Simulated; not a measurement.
A 32-atom cell of Ir vacancy + C interstitial in fcc Ir, charge 0, off equilibrium (a step of a relaxation). The numbers are results of PBE, PAW (plane waves to 420 eV), not measurements. 6×6×6 shifted k-points, no spin polarisation. The relaxation began from host sites. No random moves were made, so the site's symmetry is held. Other starts of this defect can end lower.

```
32
Lattice="7.742 0.000 0.000 0.000 7.742 0.000 0.000 0.000 7.742" Properties=species:S:1:pos:R:3 pbc="T T T"
Ir     0.000     1.935     1.935
Ir     1.935     0.000     1.935
Ir     1.935     1.935     0.000
Ir     0.000     0.000     3.871
Ir     0.000     1.935     5.806
Ir     1.935     0.000     5.806
Ir     1.935     1.935     3.871
Ir     0.000     3.871     0.000
Ir     0.000     5.806     1.935
Ir     1.935     3.871     1.935
Ir     1.935     5.806     0.000
Ir     0.000     3.871     3.871
Ir     0.000     5.806     5.806
Ir     1.935     3.871     5.806
Ir     1.935     5.806     3.871
Ir     3.871     0.000     0.000
Ir     3.871     1.935     1.935
Ir     5.806     0.000     1.935
Ir     5.806     1.935     0.000
Ir     3.871     0.000     3.871
Ir     3.871     1.935     5.806
Ir     5.806     0.000     5.806
Ir     5.806     1.935     3.871
Ir     3.871     3.871     0.000
Ir     3.871     5.806     1.935
Ir     5.806     3.871     1.935
Ir     5.806     5.806     0.000
Ir     3.871     3.871     3.871
Ir     3.871     5.806     5.806
Ir     5.806     3.871     5.806
Ir     5.806     5.806     3.871
C      1.452     0.000     0.000
```

Which atoms (counted from 1) feel the largest forces, and how much energy is released by the end of this relaxation?


| atom | Fx | Fy | Fz | size (eV/Å) |
|---|---|---|---|---|
| Ir16 | 1.45 | 0.00 | 0.00 | 1.45 |
| Ir2 | -0.71 | 0.00 | 1.10 | 1.31 |
| Ir6 | -0.71 | 0.00 | -1.10 | 1.31 |
| Ir3 | -0.71 | 1.10 | 0.00 | 1.31 |
| Ir11 | -0.71 | -1.10 | 0.00 | 1.31 |
Relaxation lowers the energy by 0.68 eV.
